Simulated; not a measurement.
Here is the system:

```xyz
3
Lattice="0.0000 3.2829 3.2829 3.2829 0.0000 3.2829 3.2829 3.2829 0.0000" Properties=species:S:1:pos:R:3 pbc="T T T"
Sn     0.0000     0.0000     0.0000
Mg     1.6415     1.6415     1.6415
Mg     4.9244     4.9244     4.9244
```

A single point; the geometry was relaxed with PBEsol without spin-orbit coupling, under an applied hydrostatic pressure, so the cell is smaller than at equilibrium.

All numbers come from PBEsol (PAW, spin-orbit coupling included). Γ-centred 12×12×12 mesh, Fermi–Dirac width 0.05 eV.

Problem. What band gap does the calculation give?

Solution. Zero.

Problem. What is the computed pressure?

Solution. 4.2 GPa.

Higher levels are single points at the geometry relaxed with the first level. Relaxations keep the symmetry of their start, so a distortion to a lower symmetry or another phase is not found.
